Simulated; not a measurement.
Adsorption energy and surface dipole of O on the 1x1 (100) surface of rock-salt HfC (cut with top plane C + Hf), one in a 1x1 cell, started at the site 'bridge C-Hf (span 2.3 Å)', worked from the runs' numbers; total energies count from the potentials' own zero.

All values below come from PBE (plane waves to 420 eV, PAW).

Slab: 9 atoms, 7.0 Å thick at the start under the adsorbate (thin: gaps and levels are the slab's own); k 8x8x1, smearing 0.1 eV, dipole-corrected; 4 atoms held, the rest relaxed; held to the start's symmetry, so lower structures may exist; no spin, no spin-orbit, no U, no dispersion correction. At the end it is bonded to C + Hf. In PBE it is, or lies within 0.03 eV of, the lowest of the starts that converged.

```json
[
 {"quantity": "slab with the adsorbate", "value": "-64461.642 eV"},
 {"quantity": "clean slab, same cell and mesh", "value": "-63894.215 eV"},
 {"quantity": "reference, ½ O2(g)", "value": "-564.968 eV"},
 {"quantity": "area of the cell", "value": "10.82 Å²"},
 {"quantity": "change of the step from the bottom to the top vacuum level", "value": "0.690 eV"}
]
```

### Question
What is the adsorption energy against this reference?

### Answer
E(slab + adsorbate) − E(slab) − E(reference) = -2.46 eV, so in this state the adsorbate is more stable than in the reference, at a coverage of 9.24 a nm².

### Question
What dipole does adsorption add to the slab along the outward normal (Helmholtz relation, ε₀ = 0.005526 e/(V·Å))?

### Answer
p = −ε₀·A·ΔV = -0.041 e·Å = -0.20 D; its negative end points to the vacuum, which raises the vacuum level.
